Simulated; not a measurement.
Cell and atoms of amorphous gallium oxide (Ga$_{28}$O$_{42}$):

```yaml
crystal:
  lattice:
    - [9.90482, 0.08660, -0.29808]
    - [0.08660, 9.68660, -0.08165]
    - [-0.29808, -0.08165, 9.57578]
  atoms:
    - { symbol: Ga, position: [0.02370, 0.43329, 0.18293] }
    - { symbol: Ga, position: [0.64580, 0.92566, 0.93396] }
    - { symbol: Ga, position: [0.33894, 0.40454, 0.03615] }
    - { symbol: Ga, position: [0.66344, 0.25191, 0.45155] }
    - { symbol: Ga, position: [0.19590, 0.90678, 0.19809] }
    - { symbol: Ga, position: [0.51434, 0.22795, 0.82841] }
    - { symbol: Ga, position: [0.56466, 0.15060, 0.15340] }
    - { symbol: Ga, position: [0.99072, 0.89940, 0.96440] }
    - { symbol: Ga, position: [0.08071, 0.89239, 0.63477] }
    - { symbol: Ga, position: [0.84348, 0.71477, 0.75020] }
    - { symbol: Ga, position: [0.62204, 0.58687, 0.97104] }
    - { symbol: Ga, position: [0.09313, 0.18514, 0.02544] }
    - { symbol: Ga, position: [0.20238, 0.20243, 0.38499] }
    - { symbol: Ga, position: [0.54597, 0.72302, 0.53806] }
    - { symbol: Ga, position: [0.18267, 0.33110, 0.73881] }
    - { symbol: Ga, position: [0.40639, 0.41528, 0.53493] }
    - { symbol: Ga, position: [0.43270, 0.03249, 0.42345] }
    - { symbol: Ga, position: [0.80821, 0.21133, 0.96688] }
    - { symbol: Ga, position: [0.28184, 0.58190, 0.26462] }
    - { symbol: Ga, position: [0.59965, 0.48038, 0.27518] }
    - { symbol: Ga, position: [0.94713, 0.74760, 0.31410] }
    - { symbol: Ga, position: [0.07830, 0.56648, 0.53285] }
    - { symbol: Ga, position: [0.96419, 0.19176, 0.60584] }
    - { symbol: Ga, position: [0.36523, 0.93883, 0.72454] }
    - { symbol: Ga, position: [0.76377, 0.93493, 0.49678] }
    - { symbol: Ga, position: [0.34185, 0.61813, 0.77746] }
    - { symbol: Ga, position: [0.51160, 0.80076, 0.20487] }
    - { symbol: Ga, position: [0.82613, 0.41816, 0.72058] }
    - { symbol: O, position: [0.43948, 0.52319, 0.92292] }
    - { symbol: O, position: [0.70917, 0.79777, 0.61887] }
    - { symbol: O, position: [0.98753, 0.30360, 0.76565] }
    - { symbol: O, position: [0.70294, 0.53218, 0.13501] }
    - { symbol: O, position: [0.79678, 0.85444, 0.32976] }
    - { symbol: O, position: [0.20446, 0.02826, 0.67358] }
    - { symbol: O, position: [0.92739, 0.00943, 0.57497] }
    - { symbol: O, position: [0.31980, 0.79461, 0.82576] }
    - { symbol: O, position: [0.38337, 0.30889, 0.70310] }
    - { symbol: O, position: [0.56700, 0.77826, 0.02426] }
    - { symbol: O, position: [0.07213, 0.76003, 0.48662] }
    - { symbol: O, position: [0.80594, 0.83500, 0.90947] }
    - { symbol: O, position: [0.23463, 0.01202, 0.35903] }
    - { symbol: O, position: [0.11621, 0.27525, 0.53830] }
    - { symbol: O, position: [0.41853, 0.45959, 0.21178] }
    - { symbol: O, position: [0.16910, 0.99982, 0.03322] }
    - { symbol: O, position: [0.62621, 0.07171, 0.49184] }
    - { symbol: O, position: [0.70012, 0.07666, 0.04744] }
    - { symbol: O, position: [0.69669, 0.28271, 0.81976] }
    - { symbol: O, position: [0.46859, 0.24976, 0.01572] }
    - { symbol: O, position: [0.02748, 0.81866, 0.15686] }
    - { symbol: O, position: [0.91191, 0.56742, 0.63071] }
    - { symbol: O, position: [0.32368, 0.76259, 0.21902] }
    - { symbol: O, position: [0.38808, 0.22638, 0.42683] }
    - { symbol: O, position: [0.93004, 0.33586, 0.04415] }
    - { symbol: O, position: [0.94703, 0.08714, 0.93032] }
    - { symbol: O, position: [0.66302, 0.27549, 0.26065] }
    - { symbol: O, position: [0.56287, 0.67962, 0.34869] }
    - { symbol: O, position: [0.81671, 0.30157, 0.55150] }
    - { symbol: O, position: [0.17542, 0.51646, 0.11052] }
    - { symbol: O, position: [0.01884, 0.80229, 0.78950] }
    - { symbol: O, position: [0.58167, 0.42643, 0.46864] }
    - { symbol: O, position: [0.73991, 0.56660, 0.82334] }
    - { symbol: O, position: [0.43201, 0.88283, 0.54595] }
    - { symbol: O, position: [0.98052, 0.55290, 0.33031] }
    - { symbol: O, position: [0.24925, 0.50628, 0.43742] }
    - { symbol: O, position: [0.21454, 0.29125, 0.92999] }
    - { symbol: O, position: [0.11540, 0.25743, 0.22067] }
    - { symbol: O, position: [0.18711, 0.52272, 0.70761] }
    - { symbol: O, position: [0.49280, 0.99453, 0.23730] }
    - { symbol: O, position: [0.51809, 0.02792, 0.81389] }
    - { symbol: O, position: [0.45821, 0.59163, 0.63207] }
```

Methods: PBE, scalar-relativistic without spin-orbit coupling; r2SCAN, scalar-relativistic without spin-orbit coupling. Neutral PBE cell, which sets geometry, pressure and energy: sampling: a 2×2×2 Γ-centred mesh; Fermi-Dirac width 0.02 eV; no spin polarisation.

The cell was made by melting and quenching with the CHGNet potential and then relaxed with DFT. O atoms were pushed apart during the dynamics, to hinder bonds among them. The hot cell started wider than the set density and was brought back towards it in steps. It is the lowest in DFT energy of 2 quenches. It is a model cell: composition and starting density were chosen by hand, and all elements were melted together. No dispersion term was used. Cooling ran many orders faster than in experiment, which tends to leave more defects and strain. A cell of this size samples the disorder only roughly. Volume and shape were free in the relaxation.

Question: Give the pressure, the energy against reference phases and the spacing of the highest filled and lowest empty levels.

Answer: 
```json
{
 "Pressure on a 2×2×2 Γ-centred mesh": "0.11 GPa",
 "Largest force and stress component on that mesh (the relaxation ran on the zone centre alone)": "0.05 eV/Å and 0.2 GPa",
 "Energy relative to beta Ga2O3 (lowest mix at this level among the phases computed, not always the ambient ones)": "0.126 eV/atom",
 "Level gap on a 2×2×2 Γ-centred mesh (PBE)": "1.53 eV",
 "Level gap at the zone centre (PBE)": "1.53 eV",
 "Level gap at the zone centre (r2SCAN)": "2.04 eV",
 "Distance between the nearest levels spread over more than a fifth of the atoms or a third of the atoms of their main element (six at least) (PBE, zone centre)": "1.94 eV"
}
```

Question: At PBE and the zone centre, how localised are the states just below and above the Fermi level (participation number: the atoms over which a state spreads)?

Answer: The highest filled state is spread over 3.5 atoms' worth, largest on O36, with weights by element (charge in smoothed Voronoi cells) O 0.95, Ga 0.05. The lowest empty state is spread over 65.9 atoms' worth, largest on Ga6, with weights by element (charge in smoothed Voronoi cells) O 0.53, Ga 0.47.

At PBE the levels at the filled edge of the gap are localised (band-tail or defect states), and the nearest spread-out levels lie 1.9 eV apart at the zone centre.

Cut-offs for bonds: Ga-Ga 2.68 Å, Ga-O 2.30 Å, O-O 1.58 Å. Two cations that share two anions don't count as bonded, nor two that share one unless they lie closer than Ga-Ga 2.61 Å.
